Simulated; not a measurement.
Abridged output:

```
Pseudopotential: Na, paw, valence charge 9
Pseudopotential: Be, paw, valence charge 2
Pseudopotential: Os, paw, valence charge 16
Pseudopotential: O, paw, valence charge 6
Crystal: 10 atoms, lattice volume = 116.962 Å³
Basis set: ecut = 420 eV, 2277 PW (Γ), exchange–correlation on 80×80×80 points (8 copies of the dense FFT grid, shifted against one another)
Bands: 43, of which v1, the nominal top of the filled ones, is band 33 counted from 1 (32 counted from 0)
Symmetry: 48 space group operations
k-points: 56 of 1331
Functional: x = pbesol(κ = 0.804, μ = 0.12345679012345678), c = pbesol(β = 0.046)
SCF iter   1: F=—  HF=-16260.828175 eV  |F-HF|=—  |Δ(HF+E_count)|=         —  Δρ=1.50e-2  dr2=2.65e-1  ethr=1.77e-3  ⟨swp⟩=5.6  Hψ=9077  notcnv=0  defer=4
SCF iter   2: F=—  HF=-16260.788147 eV  |F-HF|=—  |Δ(HF+E_count)|=   4.00e-2  Δρ=6.14e-3  dr2=5.67e-2  ethr=4.08e-4  ⟨swp⟩=2.0  Hψ=3179  notcnv=0  defer=158
SCF 1 converged in 10 iterations: F = -16260.777889 eV  dr2 = 7.82e-11
SCF converged after 10 iterations
Free energy (F): -16260.777889 eV
Internal energy: -16260.752886 eV  (E = F + TS)
E sigma→0 (E₀):  -16260.765387 eV
Entropy (-TS):   -0.025003 eV (-2.500 meV/atom)
Fermi energy:    6.192546 eV
--- Forces (eV/Å), atoms counted from 1 ---
  atom   1  Na     0.00000000    -0.00000000    -0.00000000
  atom   2  Be    -0.00000000     0.00000000     0.00000000
  atom   3  Be    -0.00000000    -0.00000000     0.00000000
  atom   4  Os    -0.00000000     0.00000000     0.00000000
  atom   5  O     -0.00000000     0.00014750    -0.00000000
  atom   6  O      0.00000000    -0.00014750     0.00000000
  atom   7  O     -0.00014750    -0.00000000     0.00000000
  atom   8  O      0.00014750     0.00000000     0.00000000
  atom   9  O     -0.00000000    -0.00000000     0.00014750
  atom  10  O     -0.00000000    -0.00000000    -0.00014750
--- Stress (GPa, compression-positive) ---
        0.002148       0.000000      -0.000000
       -0.000000       0.002148       0.000000
       -0.000000      -0.000000       0.002148
  P = ⅓ Tr σ = 0.0021 GPa (0.021 kbar)
```

Question: What was computed, and what are the main results?

Answer: NaBe$_{2}$OsO$_{6}$ (space group Fm-3m, No. 225), 10 atoms in the cell, with PBEsol/PAW, no spin-orbit coupling. The last SCF converged to F = -16260.777889 eV, or -1626.0778 eV per atom, at a pressure of 0.00 GPa. The total energy compares only with runs of the same code, potentials and settings.

The structure is hypothetical, made by putting Be in the place of Ba in Ba2NaOsO6: it was relaxed in the symmetry of its start and not tested for stability. No Hubbard U is applied, and the run had no spin polarisation, so magnetic states were not tried; with an odd number of electrons per cell, magnetism, correlation and spin-orbit coupling on Os could change the metallic state found here.
